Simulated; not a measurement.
A structure of Y 3C with extrinsic stacking, 10 layers (in a parent form that need not be the stable one) off equilibrium:

```yaml
crystal:
  lattice:
    - [3.57989, 0.00000, 0.00000]
    - [-1.78994, 3.10027, 0.00000]
    - [0.00000, 0.00000, 29.22965]
  atoms:
    - { symbol: Y, position: [0.00000, 0.00000, 0.00000] }
    - { symbol: Y, position: [0.33333, 0.66667, 0.10000] }
    - { symbol: Y, position: [0.66667, 0.33333, 0.20000] }
    - { symbol: Y, position: [0.00000, 0.00000, 0.30000] }
    - { symbol: Y, position: [0.33333, 0.66667, 0.40000] }
    - { symbol: Y, position: [0.66667, 0.33333, 0.50000] }
    - { symbol: Y, position: [0.00000, 0.00000, 0.60000] }
    - { symbol: Y, position: [0.33333, 0.66667, 0.70000] }
    - { symbol: Y, position: [0.66667, 0.33333, 0.80000] }
    - { symbol: Y, position: [0.33333, 0.66667, 0.90000] }
```

Level of theory: PBE (plane waves to 420 eV, PAW). No spin–orbit coupling. Its k-point mesh 21×21×2, Fermi–Dirac width 0.05 eV.

**Question.** What forces act on the atoms (eV/Å, in the order given), and what is the pressure?

**Answer.** 
```tsv
atom	Fx	Fy	Fz
Y1	0.000	0.000	0.004
Y2	0.000	0.000	-0.059
Y3	0.000	0.000	0.011
Y4	0.000	0.000	0.000
Y5	0.000	0.000	0.000
Y6	0.000	0.000	0.000
Y7	0.000	0.000	-0.011
Y8	0.000	0.000	0.059
Y9	0.000	0.000	-0.004
Y10	0.000	0.000	0.000
```

Pressure: 0.01 GPa.
